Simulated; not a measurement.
Start of a relaxation of GaP/MgS (001) superlattice on GaP, mixed-cation interfaces in a 2x1 pattern (MgS held in this type, which need not be the stable form):

```
CELL_PARAMETERS angstrom
      7.78778     0.00000     0.00000
      0.00000     3.89389     0.00000
      0.00000     0.00000    33.99758
ATOMIC_POSITIONS crystal
  Mg 0.00000 0.00000 0.00000
  Ga 0.50000 0.00000 0.00000
  P  0.25000 0.00000 0.04048
  P  0.75000 0.00000 0.04048
  Ga 0.25000 0.50000 0.08096
  Ga 0.75000 0.50000 0.08096
  P  0.00000 0.50000 0.12144
  P  0.50000 0.50000 0.12144
  Ga 0.00000 0.00000 0.16192
  Ga 0.50000 0.00000 0.16192
  P  0.25000 0.00000 0.20240
  P  0.75000 0.00000 0.20240
  Ga 0.25000 0.50000 0.24288
  Ga 0.75000 0.50000 0.24288
  P  0.00000 0.50000 0.28336
  P  0.50000 0.50000 0.28336
  Ga 0.00000 0.00000 0.32384
  Ga 0.50000 0.00000 0.32384
  P  0.25000 0.00000 0.36432
  P  0.75000 0.00000 0.36432
  Ga 0.25000 0.50000 0.40480
  Ga 0.75000 0.50000 0.40480
  P  0.00000 0.50000 0.44528
  P  0.50000 0.50000 0.44528
  Mg 0.00000 0.00000 0.48576
  Ga 0.50000 0.00000 0.48576
  S  0.25000 0.00000 0.52862
  S  0.75000 0.00000 0.52862
  Mg 0.25000 0.50000 0.57147
  Mg 0.75000 0.50000 0.57147
  S  0.00000 0.50000 0.61432
  S  0.50000 0.50000 0.61432
  Mg 0.00000 0.00000 0.65717
  Mg 0.50000 0.00000 0.65717
  S  0.25000 0.00000 0.70003
  S  0.75000 0.00000 0.70003
  Mg 0.25000 0.50000 0.74288
  Mg 0.75000 0.50000 0.74288
  S  0.00000 0.50000 0.78573
  S  0.50000 0.50000 0.78573
  Mg 0.00000 0.00000 0.82859
  Mg 0.50000 0.00000 0.82859
  S  0.25000 0.00000 0.87144
  S  0.75000 0.00000 0.87144
  Mg 0.25000 0.50000 0.91429
  Mg 0.75000 0.50000 0.91429
  S  0.00000 0.50000 0.95715
  S  0.50000 0.50000 0.95715
```

Level of theory: PBE (plane waves to 420 eV, PAW). Spin–orbit coupling is left out. Its k-point mesh 3×6×1, Fermi–Dirac width 0.01 eV.

Held fixed: cell quantities a, b, angles; free forces relaxed under 0.025 eV/Å.

Task: What does it relax into, and how much energy is released?

Result: The energy falls by 0.441 eV, and the end has space group Pmm2, which the start had and the run cannot lower.

```
CELL_PARAMETERS angstrom
      7.78778     0.00000     0.00000
      0.00000     3.89389     0.00000
      0.00000     0.00000    34.39152
ATOMIC_POSITIONS crystal
  Mg 0.00000 0.00000 0.99734
  Ga 0.50000 0.00000 0.00771
  P  0.24727 0.00000 0.04294
  P  0.75273 0.00000 0.04294
  Ga 0.25511 0.50000 0.08299
  Ga 0.74489 0.50000 0.08299
  P  0.00000 0.50000 0.12186
  P  0.50000 0.50000 0.12407
  Ga 0.00000 0.00000 0.16211
  Ga 0.50000 0.00000 0.16380
  P  0.24782 0.00000 0.20290
  P  0.75218 0.00000 0.20290
  Ga 0.24805 0.50000 0.24293
  Ga 0.75195 0.50000 0.24293
  P  0.00000 0.50000 0.28357
  P  0.50000 0.50000 0.28217
  Ga 0.00000 0.00000 0.32379
  Ga 0.50000 0.00000 0.32203
  P  0.25421 0.00000 0.36282
  P  0.74579 0.00000 0.36282
  Ga 0.24270 0.50000 0.40283
  Ga 0.75730 0.50000 0.40283
  P  0.00000 0.50000 0.44213
  P  0.50000 0.50000 0.44370
  Mg 0.00000 0.00000 0.48434
  Ga 0.50000 0.00000 0.48269
  S  0.26301 0.00000 0.52695
  S  0.73699 0.00000 0.52695
  Mg 0.25771 0.50000 0.57007
  Mg 0.74229 0.50000 0.57007
  S  0.00000 0.50000 0.61132
  S  0.50000 0.50000 0.61497
  Mg 0.00000 0.00000 0.65514
  Mg 0.50000 0.00000 0.65783
  S  0.24619 0.00000 0.69957
  S  0.75381 0.00000 0.69957
  Mg 0.24670 0.50000 0.74288
  Mg 0.75330 0.50000 0.74288
  S  0.00000 0.50000 0.78709
  S  0.50000 0.50000 0.78485
  Mg 0.00000 0.00000 0.83062
  Mg 0.50000 0.00000 0.82796
  S  0.25588 0.00000 0.87236
  S  0.74412 0.00000 0.87236
  Mg 0.25561 0.50000 0.91564
  Mg 0.74439 0.50000 0.91564
  S  0.00000 0.50000 0.95457
  S  0.50000 0.50000 0.96286
```
